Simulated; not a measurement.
The reference is PbSe in the rock salt structure (space group Fm-3m, No. 225; a = 6.2178 Å). Axes: x, y, z lie along the cube axes.

Structures relaxed with PBE (PAW, no spin-orbit coupling).

Base:

Simulated powder pattern, Cu Kα, λ = 1.54184 Å (kinematic, ideal powder, no thermal factors, no anomalous dispersion; the 10 strongest lines at most, above 2 %, up to 2θ = 90°):

```csv
2θ (°),I/Imax (%),hkl
24.80,36,(111)
28.72,100,(200)
41.06,77,(220)
48.56,19,(311)
50.87,28,(222)
59.46,13,(400)
65.43,8.3,(331)
67.35,37,(420)
74.80,27,(422)
89.07,9.2,(440)
```

After one change:

Simulated powder pattern, Cu Kα, λ = 1.54184 Å (kinematic, ideal powder, no thermal factors, no anomalous dispersion; the 10 strongest lines at most, above 2 %, up to 2θ = 90°):

| 2θ (°) | I/Imax (%) |
|---|---|
| 24.48 | 27 |
| 28.57 | 100 |
| 40.35 | 40 |
| 41.32 | 37 |
| 48.19 | 9.8 |
| 50.18 | 22 |
| 59.13 | 13 |
| 66.27 | 19 |
| 67.65 | 18 |
| 74.03 | 14 |

### Question
Name the change that was made.
(A) biaxial strain +1.67 %, plane normal [111], relaxed out of plane
(B) biaxial strain −1.25 %, plane normal [111], relaxed out of plane
(C) biaxial strain −2.08 %, plane normal [111], relaxed out of plane
(D) biaxial strain +0.83 %, plane normal [111], relaxed out of plane

### Answer
A, biaxial strain +1.67 %, plane normal [111], relaxed out of plane. Its volume per atom is 30.53 Å³ against 30.05 Å³, and its space group is R-3m (No. 166).

No phonon test of stability was made.
